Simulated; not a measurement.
Consider this model of amorphous Ge28Se28B3.

```
B3Ge28Se28
1.0
   11.38967     0.00000     0.00000
    0.00000    11.38967     0.00000
    0.00000     0.00000    11.38967
Ge Se B
28 28 3
Direct
  0.62427   0.42292   0.79312
  0.60567   0.69801   0.77733
  0.94601   0.03420   0.43518
  0.70915   0.80079   0.05545
  0.00861   0.42534   0.46301
  0.88050   0.28923   0.59434
  0.30664   0.92592   0.52576
  0.81354   0.12783   0.87092
  0.97727   0.85122   0.86740
  0.63016   0.50784   0.06456
  0.05757   0.72020   0.64567
  0.41724   0.54211   0.27401
  0.35462   0.19384   0.78036
  0.79177   0.98587   0.12992
  0.13687   0.37344   0.27482
  0.44898   0.18492   0.42059
  0.45414   0.21685   0.16584
  0.90173   0.31553   0.94520
  0.24507   0.50156   0.77482
  0.65682   0.06449   0.55255
  0.16756   0.51629   0.00765
  0.97911   0.77099   0.25293
  0.63999   0.68148   0.54974
  0.23579   0.90295   0.21801
  0.11419   0.30093   0.00194
  0.97649   0.05168   0.73198
  0.25057   0.15276   0.09767
  0.98985   0.63764   0.94361
  0.55666   0.09938   0.01726
  0.16189   0.53989   0.57010
  0.50334   0.88399   0.73350
  0.14749   0.29128   0.78963
  0.42273   0.41849   0.07471
  0.25987   0.74116   0.75981
  0.64466   0.18265   0.74671
  0.42106   0.39852   0.69551
  0.99179   0.93998   0.06856
  0.88540   0.49572   0.82303
  0.83500   0.93624   0.60798
  0.69259   0.41615   0.57181
  0.78547   0.19962   0.41859
  0.31996   0.37575   0.39680
  0.27576   0.13242   0.57325
  0.63336   0.46770   0.30614
  0.79671   0.90354   0.32691
  0.78404   0.28877   0.12076
  0.75685   0.84239   0.85143
  0.88927   0.60125   0.42983
  0.43491   0.67642   0.51691
  0.27944   0.96588   0.00706
  0.11639   0.84460   0.47221
  0.16440   0.59609   0.20493
  0.42227   0.95635   0.34627
  0.13533   0.10598   0.27212
  0.52207   0.71141   0.06101
  0.85421   0.64367   0.11414
  0.37907   0.80082   0.63848
  0.71813   0.54721   0.44460
  0.72738   0.13640   0.04580
```

Method: PBE-D3(BJ), scalar-relativistic without spin-orbit coupling, PAW (unnamed code default set, large-core Se) (plane waves to 420 eV). Neutral PBE cell, which sets geometry, pressure and energy: sampling: a 2×2×2 Γ-centred mesh; Fermi-Dirac width 0.05 eV; collinear spin, started from a total moment of 1 μB.

The cell was made by melting and quenching with the CHGNet potential and then relaxed with DFT. The hot cell started wider than the set density and was brought back towards it in steps. It is the lowest in DFT energy of 3 quenches. It is a model cell: composition and starting density were chosen by hand, and all elements were melted together. The geometry includes D3(BJ) dispersion. Its density started from a set value of 4.88 and ended at 4.81 g/cm³. The quench (nominally 180 K/ps over its main leg) was far faster than any real one, so the model tends to hold more defects than a real film. Values belong to this one cell and scatter from quench to quench. The volume was free in the relaxation, at fixed shape.

Question: Give the spacing of the highest filled and lowest empty levels.

Answer: 
The pressure left after the relaxation on a 2×2×2 Γ-centred mesh is 0.03 GPa and the largest force and stress component on that mesh (the relaxation ran on one k-point at (1/4, 1/4, 1/4)) is 0.13 eV/Å and 0.5 GPa. The gap on a 2×2×2 Γ-centred mesh (PBE) is closed (the highest filled and lowest empty levels lie in the same half-filled band, which spans 0.17 eV on this mesh) and the net moment is 0.00 μB.

The levels at the Fermi energy are partly filled. The cell holds an odd number of electrons (569), so without a moment at least one band must stay partly filled. A closed spacing in one fast-quenched cell at PBE doesn't show the material to be a metal.

Neighbours within Ge-Ge 2.85 Å, Ge-Se 2.86 Å, Ge-B 2.45 Å, Se-Se 2.76 Å, Se-B 2.45 Å, B-B 2.02 Å count as bonded.
